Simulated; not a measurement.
## A computed series for ZnCu2SnSe4: point defects

Start from a 16-atom supercell of ZnCu$_{2}$SnSe$_{4}$ (space group I-4, No. 82; a = 5.6992 Å, c = 11.3825 Å) at its relaxed geometry.

One neutral defect a cell, atoms relaxed at fixed cell.

Computed with an electronic-structure code, r2SCAN, PAW, cutoff 500 eV, spin-orbit coupling left out.

| case | largest displacement of a host atom from its site in the perfect cell | pressure |
|---|---|---|
| perfect supercell | – | 0.0 GPa |
| Se on a Cu site (antisite), symmetric start | 0.58 Å | 3.7 GPa |
| Sn interstitial (started 2.35 Å from the nearest host atom) | (withheld) | (withheld) |
| Zn vacancy | 0.12 Å | (withheld) |

Problem. Some entries are withheld; estimate them.

Solution. 
- Sn interstitial (started 2.35 Å from the nearest host atom), largest displacement of a host atom from its site in the perfect cell: 0.48 Å
- Sn interstitial (started 2.35 Å from the nearest host atom), pressure: 6.7 GPa
- Zn vacancy, pressure: -1.9 GPa

In so small a cell the defect repeats every few ångströms: this is an ordered compound, not a dilute defect. A case with no gap was solved on a k-mesh chosen for an insulator, which is coarse for it. Defects with a symmetric start kept the site's symmetry and may sit on a saddle; the others started slightly shaken. All final runs are without spin polarisation.
